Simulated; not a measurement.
Pressure series in PbO2

Take PbO$_{2}$ (space group Pbcn, No. 60) as the base.

```xyz
12
Lattice="5.0641 0.0000 0.0000 0.0000 5.9351 0.0000 0.0000 0.0000 5.4796" Properties=species:S:1:pos:R:3 pbc="T T T"
Pb     2.5320     1.0765     4.1097
Pb     2.5320     4.8586     1.3699
Pb     0.0000     1.8910     1.3699
Pb     0.0000     4.0441     4.1097
O      1.3425     0.5432     2.3594
O      3.7215     5.3919     3.1202
O      1.1895     2.4244     5.0992
O      3.8745     3.5107     0.3804
O      3.8745     2.4244     3.1202
O      1.1895     3.5107     2.3594
O      3.7215     0.5432     0.3804
O      1.3425     5.3919     5.0992
```

Cell and atoms are relaxed at each pressure.

Method: PBEsol, scalar-relativistic without spin-orbit coupling.

```json
[
 {"P (GPa)": "-1.99", "V (Å³/atom)": "13.987"},
 {"P (GPa)": "-0.99", "V (Å³/atom)": "13.853"},
 {"P (GPa)": "0.30", "V (Å³/atom)": "13.690"},
 {"P (GPa)": "0.70", "V (Å³/atom)": "13.633"},
 {"P (GPa)": "1.50", "V (Å³/atom)": "13.529"},
 {"P (GPa)": "2.99", "V (Å³/atom)": "13.333"},
 {"P (GPa)": "4.99", "V (Å³/atom)": "13.064"},
 {"P (GPa)": "7.50", "V (Å³/atom)": "12.710"}
]
```

A third-order Birch–Murnaghan fit to these points gives V₀ = 13.73 Å³/atom, B₀ = 105 GPa and B₀′ = -1.2. At pressure 7.5 GPa the volume is 92.6 % of V₀.

Load acts through the strain it causes; cell and atoms are relaxed under it. Whether these cells are dynamically stable was not tested. No other phases were tried under pressure. All final runs are without spin polarisation.
